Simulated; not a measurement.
Base system: Pd in the fcc (Cu type) structure (space group Fm-3m, No. 225; a = 3.8777 Å; relaxed with 0.1 eV smearing). Axes: x, y, z lie along the cube axes.

The values are results of DFT with PBEsol, PAW potentials and a 420 eV plane-wave cutoff, no spin-orbit coupling, not measurements.

Base values:

| Quantity | Value |
|---|---|
| Shortest interatomic distance | 2.742 Å |

One thing is altered: tensor shear ε_xy = +0.29 % (engineering shear γ = 0.0058), atoms relaxed at fixed cell.

### Question
Estimate the effect on the stress.

### Answer
The stress (xx, yy, zz, yz, xz, xy; compression positive) comes out as (0.0, 0.0, 0.0, 0.0, 0.0, -0.5) GPa.

### Question
Estimate the effect on the shortest interatomic distance.

### Answer
The shortest interatomic distance shrinks by 0.008 Å (2.742 Å → 2.734 Å).

The cells carry an imposed strain or load. Whether these cells are dynamically stable was not tested. All final runs are without spin polarisation.
